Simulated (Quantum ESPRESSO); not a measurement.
A user runs Quantum ESPRESSO on a (001) slab of TaC (cut from a parent of space group no. 225; 8 atoms in the cell) and asks whether the run is sound. The aim is a self-consistent single point with DFT, PBE, plane waves, GBRV 1.5 ultrasoft (PBE) pseudopotentials.

Input as run:

```fortran
&control
  calculation = 'scf'
  prefix = 'tac'
  outdir = './tmp/'
  pseudo_dir = './'
  tprnfor = .true.
  tstress = .true.
/
&system
  ibrav = 0
  nat = 8
  ntyp = 2
  ecutwfc = 40
  ecutrho = 320
  occupations = 'smearing'
  smearing = 'gauss'
  degauss = 0.1
/
&electrons
  conv_thr = 1.0d-10
  mixing_beta = 0.3
  mixing_mode = 'local-TF'
/
ATOMIC_SPECIES
C     12.0110  c_pbe_v1.2.uspp.F.UPF
Ta   180.9479  ta_pbe_v1.uspp.F.UPF
ATOMIC_POSITIONS angstrom
C     1.551963000    1.551963000    9.233803769
C     0.000000000    0.000000000    6.999997621
C     1.551963000    1.551963000   13.701602379
C     0.000000000    0.000000000   11.467692723
Ta    0.000000000    0.000000000    9.233803769
Ta    1.551963000    1.551963000    6.999997621
Ta    0.000000000    0.000000000   13.701602379
Ta    1.551963000    1.551963000   11.467692723
K_POINTS automatic
8 8 1  0 0 0
CELL_PARAMETERS angstrom
   3.103926000     0.000000000     0.000000000
  -3.103926000     3.103926000     0.000000000
   0.000000000     0.000000000    20.701600000
```

Output, abridged:

```
     Message from routine setup:
     using ibrav=0 with symmetry is DISCOURAGED, use correct ibrav instead
     G-vector sticks info
     --------------------
     sticks:   dense  smooth     PW     G-vecs:    dense   smooth      PW
   [... lines left out ...]
         3        C      tau(   3) = (   0.5000000   0.5000000   4.4142813  )
         4        C      tau(   4) = (   0.0000000   0.0000000   3.6945767  )
         5        Ta     tau(   5) = (   0.0000000   0.0000000   2.9748788  )
         6        Ta     tau(   6) = (   0.5000000   0.5000000   2.2552076  )
         7        Ta     tau(   7) = (   0.0000000   0.0000000   4.4142813  )
         8        Ta     tau(   8) = (   0.5000000   0.5000000   3.6945767  )

     number of k points=    15  Gaussian smearing, width (Ry)=  0.1000
                       cart. coord. in units 2pi/alat
        k(    1) = (   0.0000000   0.0000000   0.0000000), wk =   0.0312500
        k(    2) = (   0.0000000   0.1250000   0.0000000), wk =   0.1250000
        k(    3) = (   0.0000000   0.2500000   0.0000000), wk =   0.1250000
   [... 12 lines left out ...]

     Dense  grid:   130131 G-vectors     FFT dimensions: (  36,  48, 225)

     Smooth grid:    46073 G-vectors     FFT dimensions: (  24,  36, 160)

     Initial potential from superposition of free atoms

     starting charge      67.9954, renormalised to      68.0000

     negative rho (up, down):  3.771E-01 0.000E+00
     Self-consistent Calculation

     iteration #  1     ecut=    40.00 Ry     beta= 0.30

     negative rho (up, down):  3.773E-01 0.000E+00

     total energy              =    -613.94918729 Ry
     estimated scf accuracy    <       3.23726089 Ry

     iteration #  2     ecut=    40.00 Ry     beta= 0.30

     negative rho (up, down):  3.814E-01 0.000E+00

     total energy              =    -613.43415106 Ry
     estimated scf accuracy    <       1.63543870 Ry

     iteration #  3     ecut=    40.00 Ry     beta= 0.30

     negative rho (up, down):  3.903E-01 0.000E+00

     total energy              =    -613.74748265 Ry
     estimated scf accuracy    <       0.21498321 Ry

   [... 28 blocks of this kind left out ...]

     iteration # 32     ecut=    40.00 Ry     beta= 0.30

     negative rho (up, down):  3.988E-01 0.000E+00

     total energy              =    -613.75309636 Ry
     estimated scf accuracy    <          1.3E-10 Ry

     iteration # 33     ecut=    40.00 Ry     beta= 0.30

     negative rho (up, down):  3.988E-01 0.000E+00
     End of self-consistent calculation

     the Fermi energy is     6.6760 ev

!    total energy              =    -613.75309636 Ry
     estimated scf accuracy    <          7.0E-11 Ry
     smearing contrib. (-TS)   =      -0.19694140 Ry
     internal energy E=F+TS    =    -613.55615496 Ry

     convergence has been achieved in  33 iterations

     negative rho (up, down):  3.988E-01 0.000E+00

     Forces acting on atoms (cartesian axes, Ry/au):

     atom    1 type  1   force =     0.00000000    0.00000000   -0.04264803
     atom    2 type  1   force =     0.00000000    0.00000000   -0.05412080
     atom    3 type  1   force =     0.00000000    0.00000000    0.05412080
     atom    4 type  1   force =     0.00000000    0.00000000    0.04264803
   [... lines left out ...]
     Total force =     0.140302     Total SCF correction =     0.000047
   [... lines left out ...]

     negative rho (up, down):  3.988E-01 0.000E+00
          total   stress  (Ry/bohr**3)                   (kbar)     P=       17.83
   0.00022489   0.00000000   0.00000000           33.08        0.00        0.00
   0.00000000   0.00022489   0.00000000            0.00       33.08        0.00
   0.00000000   0.00000000  -0.00008624            0.00        0.00      -12.69

   JOB DONE.
```

Is anything amiss in this input, and did it matter?

The run is not sound. The fault is an energy in the wrong unit. A bare number is read in the key's own unit, and eV, Ry (13.6 eV) and Ha (27.2 eV) lie far apart, so the setting ends up far from the one that was meant. To fix it, convert the value to the unit that the key expects. The run converged in 33 iterations without an error; against the sound input the free energy falls by 179 meV/atom and the largest force goes from 2.009 to 1.834 eV/Å.

The sound input it was made from differs as follows (other fixes are possible):
```diff
-  degauss = 0.1
+  degauss = 0.0073499
```

With that input, the run converged in 33 iterations: free energy E − TS -8349.1035 eV; Fermi level (on the code's own zero) 7.04 eV; pressure averaged over the cell with its vacuum 0.64 GPa; largest force (vector length) 2.009 eV/Å (DFT, PBE, plane waves, GBRV 1.5 ultrasoft (PBE) pseudopotentials).

On the sound input: the starting cell comes from a database of computed structures (which also holds hypothetical and non-ambient phases and stackings), without a prior relaxation at this level. The slab is cut from that crystal, and its faces are unrelaxed. Its lattice was rescaled in the plane by a random factor within 2.5 % of one. Spin polarisation is off. Forces in this geometry exceed 1 eV/Å.
